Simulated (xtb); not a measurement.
xtb 6.7.1, GFN2-xTB: Ta(NMe)(NEt2)2(OSiH3) (CC[N](CC)[Ta](=[N]C)([O][SiH3])[N](CC)CC), 41 atoms. The geometry is a generated start, not checked to be a minimum at this level.

| Property | Result |
|---|---|
| run flags | --grad |
| method | GFN2-xTB |
| --acc | 1 (default) |
| --etemp (K) | 300 (default) |
| basis functions | 98 |
| valence electrons | 92 |

Charge 0 and multiplicity 1 are set for this test and not shown to be the ground state.

One run each on 1 thread. Values of broydamp tried: 0.02, 0.05, 0.1, 0.2, 0.4 (default), 0.6, 0.8, 1.

### Question
How does the count of SCC iterations change with broydamp, and where is it least?

### Answer
Fewest SCC iterations, within one of each other: 0.2 with 17, 0.4 (default) with 16, 0.6 with 17. The count rises to 26 at 0.02. All converge to one solution.

```json
[
 {"broydamp": "0.02", "SCC iterations": "26", "end": "same solution"},
 {"broydamp": "0.05", "SCC iterations": "23", "end": "same solution"},
 {"broydamp": "0.1", "SCC iterations": "20", "end": "same solution"},
 {"broydamp": "0.2", "SCC iterations": "17", "end": "same solution"},
 {"broydamp": "0.4 (default)", "SCC iterations": "16", "end": "same solution"},
 {"broydamp": "0.6", "SCC iterations": "17", "end": "same solution"},
 {"broydamp": "0.8", "SCC iterations": "18", "end": "same solution"},
 {"broydamp": "1", "SCC iterations": "20", "end": "same solution"}
]
```
